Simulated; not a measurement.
The reference is Rh in the fcc (Cu type) structure (space group Fm-3m, No. 225; a = 3.8322 Å; relaxed with 0.1 eV smearing). Axes: x, y, z lie along the cube axes.

The values are results of PBE, no spin-orbit coupling, earlier PAW set, not measurements.

One thing is altered: the cell is stretched by 3.38 % along x with no lateral relaxation, atoms relaxed at fixed cell.

**Question.** Predict the stress tensor and what it implies for the stiffness.

**Answer.** Stress of the strained cell less that of the base (GPa, compression positive):
```
  -12.2     0.0     0.0
    0.0    -5.3     0.0
    0.0     0.0    -5.3
```

Then −Δσ_ii/ε with ε = 0.0338 gives secant stiffness values (nonlinear terms included at this strain): C11 ≈ 362 GPa, C12 ≈ 156 GPa and C13 ≈ 156 GPa.

As a check, the harmonic strain energy −½ V₀ Δσ:ε is 18 meV/atom; the computed energy rise is 19 meV/atom.

Stability against distortions was not tested. The final runs are not spin-polarised. Rh lies near a magnetic instability that expansion can trigger; it was not tested.
